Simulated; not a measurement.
Base system: WC (space group P-6m2, No. 187; relaxed with 0.1 eV smearing).

```yaml
crystal:
  lattice:
    - [2.92257, 0.00000, 0.00000]
    - [-1.46128, 2.53102, 0.00000]
    - [0.00000, 0.00000, 2.84637]
  atoms:
    - { symbol: W, position: [0.00000, 0.00000, 0.00000] }
    - { symbol: C, position: [0.66667, 0.33333, 0.50000] }
```

Cartesian axes are those of the cell as printed.

Level of theory: PBE, scalar-relativistic without spin-orbit coupling, earlier PAW set.

Strains are applied to the cell and any free atomic positions relax.

One change was made to it. Results:

| quantity | base | after |
|---|---|---|
| energy relative to the base (free energy F) | 0 meV/atom | +15 meV/atom |
| band gap | zero | zero |

Q: Name the change that was made.
A. tensor shear ε_xy = +2.23 %
B. tensor shear ε_xz = +0.22 %
C. isotropic strain +2.09 %

A: A, tensor shear ε_xy = +2.23 %. For comparison, the energy relative to the base in the other runs: tensor shear ε_xz = +0.22 % gives +0.2 meV/atom; isotropic strain +2.09 % gives +47 meV/atom.

Stability against distortions was not tested. The final runs are not spin-polarised.
